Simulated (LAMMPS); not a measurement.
Size effects in liquid Si (melted from the diamond structure) at 1860 K and zero pressure.

Level of theory: classical MD, pair style meam/spline, file Si_1.meam.spline (LAMMPS).

```tsv
atoms	volume	first peak of g(r)	D(Si)	rough cost (core-seconds per simulated ps)
64	15.463 ± 0.005 Å³/atom	2.38 Å, height 2.7	(1.04 ± 0.08) × 10^-4 cm²/s	0.7
216	15.447 ± 0.005 Å³/atom	2.41 Å, height 2.5	(1.36 ± 0.08) × 10^-4 cm²/s	2.2
1000	15.456 ± 0.005 Å³/atom	2.39 Å, height 2.5	(1.31 ± 0.03) × 10^-4 cm²/s	9
```

Periodic images slow diffusion in small cells, by a term that falls as 1/L. Costs are rough.

Caution: a run this short can hold a crystal over, or a liquid under, the potential's own melting point, which these runs don't give.

Caution (row 1000): enthalpy drifts during the constant-pressure average, which lasts only 30 ps. The cell is liquid, and its volume agrees with those of the smaller cells.

Errors of D are the spread over four groups of atoms in one short run; a floor of about 5 %, a picked value, is safer.

The ± values are statistical; the model's systematic error is not in them.
